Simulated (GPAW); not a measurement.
GPAW run on BaO (Fm-3m, 2 atoms in the cell): self-consistent single point.

Level of theory: PBEsol, GPAW PAW datasets PBEsol (made by gpaw-setup) (plane waves; GPAW).

```
BaO
1.0
    0.00000     2.77000     2.77000
    2.77000     0.00000     2.77000
    2.77000     2.77000     0.00000
Ba O
1 1
Direct
  0.00000   0.00000   0.00000
  0.50000   0.50000   0.50000
```

Reference input (self-consistent single point, DFT PBE, plane waves, GPAW PAW datasets PBE (gpaw-data 1.0.1)): mode = pw; ecut = 900 eV; xc = PBE; kpts = 8 8 8; mesh shift (steps) = 0 0 0; occupations.name = fermi-dirac; occupations.width = 0.01 eV; nbands = -4; convergence.density = 1e-05 e/electron; convergence.bands = -2; symmetry.symmorphic = false; symmetry.tolerance = 0.0005. This run's input differs from it in these lines:

```diff
@@ -13,3 +13,3 @@
 calc = GPAW(mode={'name': 'pw', 'ecut': 900},
-            xc='PBE',
+            xc='PBEsol',
             kpts={'size': (8, 8, 8), 'gamma': True},
```

Its files differ too (potentials: GPAW PAW datasets PBEsol (made by gpaw-setup)).

Output (repeated stretches shortened):

```
     iter     time        total  log10-change:
                         energy   eigst   dens
iter:   1 --:--:--   -14.300087   +1.67
iter:   2 --:--:--   -13.769668   +0.46  -0.89
iter:   3 --:--:--   -12.744174   -0.30  -0.96
iter:   4 --:--:--   -12.736996   -0.73  -1.21
iter:   5 --:--:--   -12.633296   -0.66  -1.36
iter:   6 --:--:--   -12.621160   -1.55  -1.72
iter:   7 --:--:--   -12.617519   -1.57  -1.85
iter:   8 --:--:--   -12.615717c  -1.72  -1.97
iter:   9 --:--:--   -12.616258c  -2.71  -2.36
iter:  10 --:--:--   -12.613241c  -2.93  -2.31
iter:  11 --:--:--   -12.613105c  -3.75  -2.56
   [... lines left out ...]
iter:  22 --:--:--   -12.612216c  -6.73  -4.16
iter:  23 --:--:--   -12.612216c  -7.17  -4.14
iter:  24 --:--:--   -12.612216c  -7.90c -4.35
iter:  25 --:--:--   -12.612216c  -8.43c -4.40
iter:  26 --:--:--   -12.612216c  -8.34c -4.46
iter:  27 --:--:--   -12.612216c  -7.55c -4.47
iter:  28 --:--:--   -12.612216c  -8.52c -4.53
iter:  29 --:--:--   -12.612216c  -8.71c -4.64
iter:  30 --:--:--   -12.612216c  -8.52c -4.72
iter:  31 --:--:--   -12.612216c  -8.17c -4.81
iter:  32 --:--:--   -12.612216c  -8.48c -4.65
iter:  33 --:--:--   -12.612216c  -8.18c -4.91
iter:  34 --:--:--   -12.612216c  -9.73c -5.12c
Converged after 34 iterations.

Dipole moment: (0.000000, -0.000000, 0.000000) |e|*Ang

Energy contributions relative to reference atoms: (reference = -223224.694963)

Kinetic:        +12.675083
Potential:      -10.722701
External:        +0.000000
XC:             -14.758725
Entropy (-ST):   -0.000000
Local:           +0.194127
SIC:             +0.000000
--------------------------
Free energy:    -12.612216
Extrapolated:   -12.612216

Showing only first 2 kpts
 Kpt  Band  Eigenvalues  Occupancy
  0     6      6.55838    2.00000
  0     7      6.55838    2.00000
  0     8     10.32668    0.00000
  0     9     11.59182    0.00000

  1     6      6.53672    2.00000
  1     7      6.53672    2.00000
  1     8     10.91036    0.00000
  1     9     11.01645    0.00000

Fermi level: 7.50795

Gap: 1.898 eV
Transition (v -> c):
  (s=0, k=24, n=7, [0.50, 0.50, 0.00]) -> (s=0, k=24, n=8, [0.50, 0.50, 0.00])
No difference between direct/indirect transitions
Energy (eV): -12.612216

Forces in eV/Ang:
  0 Ba   -0.00000    0.00000    0.00000
  1 O    -0.00000    0.00000    0.00000

Stress tensor:
     0.005097    -0.000000    -0.000000
    -0.000000     0.005097     0.000000
    -0.000000     0.000000     0.005097
Stress (GPa, Voigt): [ 0.8166  0.8166  0.8166  0.     -0.     -0.    ]
```

The run converged in 34 iterations. GPAW prints stress with tension positive. Against the reference run the gap on the mesh goes from 2.001 to 1.898 eV.

At such cutoffs GPAW's stress carries a finite-basis (Pulay) error, which enters relaxed cells too; its log prints stress with tension positive.

The starting cell has typed, rounded lattice constants, without a prior relaxation at this level.

Cost on one core of a shared machine: roughly 70 s.
